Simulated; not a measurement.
BaTiO3: pressure series

Start from BaTiO3 (space group R3m, No. 160).

```xyz
5
Lattice="2.8176 1.6268 2.3086 -2.8176 1.6268 2.3086 0.0000 -3.2535 2.3086" Properties=species:S:1:pos:R:3 pbc="T T T"
Ba     0.0000     0.0000     0.0032
Ti     0.0000     0.0000     3.5425
O     -1.3912     0.8032     4.5230
O      0.0000    -1.6064     4.5230
O      1.3912     0.8032     4.5230
```

Cell and atoms are relaxed at each pressure.

All numbers come from DFT with PBEsol, PAW potentials and a 420 eV plane-wave cutoff, no SOC, earlier PAW set.

```json
[
 {"pressure (GPa)": "-2", "volume per atom (Å³/atom)": "12.922"},
 {"pressure (GPa)": "-1", "volume per atom (Å³/atom)": "12.806"},
 {"pressure (GPa)": "0", "volume per atom (Å³/atom)": "12.698"},
 {"pressure (GPa)": "0.3", "volume per atom (Å³/atom)": "12.667"},
 {"pressure (GPa)": "0.7", "volume per atom (Å³/atom)": "12.626"},
 {"pressure (GPa)": "3", "volume per atom (Å³/atom)": "12.413"},
 {"pressure (GPa)": "5", "volume per atom (Å³/atom)": "12.250"},
 {"pressure (GPa)": "7.5", "volume per atom (Å³/atom)": "?"},
 {"pressure (GPa)": "10", "volume per atom (Å³/atom)": "11.910"}
]
```

Q: Fit the third-order Birch–Murnaghan form P(V) = (3B₀/2)[(V₀/V)^(7/3) − (V₀/V)^(5/3)]·[1 + (3/4)(B₀′ − 4)((V₀/V)^(2/3) − 1)] (squares taken in P) to the rows shown and predict the withheld row.

A: Least squares on the printed values gives V₀ = 12.697 Å³/atom, B₀ = 121 GPa, B₀′ = 8.1; this predicts 12.071 Å³/atom, and the run gives 12.069 Å³/atom, 0.002 lower.

Load acts through the strain it causes; cell and atoms are relaxed under it. Stability against distortions was not tested. No other phases were tried under pressure. The final runs are not spin-polarised. This is not the structure that BaTiO3 has at room temperature and ambient pressure.
